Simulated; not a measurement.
The reference is CaSe in the rock salt structure (space group Fm-3m, No. 225; a = 5.958 Å).

Structures relaxed with PBE, without spin-orbit coupling.

Base:

Simulated powder pattern, Cu Kα1, λ = 1.54056 Å (kinematic, ideal powder, no thermal factors, no anomalous dispersion; the 14 strongest lines at most, above 2 %, up to 2θ = 90°):

| 2θ (°) | I/Imax (%) | hkl |
|---|---|---|
| 25.88 | 18 | (111) |
| 29.97 | 100 | (200) |
| 42.90 | 72 | (220) |
| 50.78 | 9.1 | (311) |
| 53.21 | 25 | (222) |
| 62.28 | 11 | (400) |
| 68.60 | 4.1 | (331) |
| 70.65 | 31 | (420) |
| 78.60 | 23 | (422) |
| 84.41 | 3.3 | (511) |

It is then changed as follows: the cell is scaled by 1.0100 in all directions, atoms relaxed at fixed cell.

After the change:

Simulated powder pattern, Cu Kα1, λ = 1.54056 Å (kinematic, ideal powder, no thermal factors, no anomalous dispersion; the 14 strongest lines at most, above 2 %, up to 2θ = 90°):

```
2θ (°)  d (Å)  I/Imax (%)    hkl
------  -----  ----------  -----
25.62   3.474          18  (111)
29.67   3.009         100  (200)
42.45   2.128          72  (220)
50.24   1.814         9.1  (311)
52.65   1.737          25  (222)
61.60   1.504          11  (400)
67.83   1.381         4.1  (331)
69.84   1.346          31  (420)
77.67   1.228          23  (422)
83.39   1.158         3.3  (511)
```

The indices refer to the base's conventional cell; one index is shown for lines that coincide.

The cells carry an imposed strain or load. Whether these cells are dynamically stable was not tested.
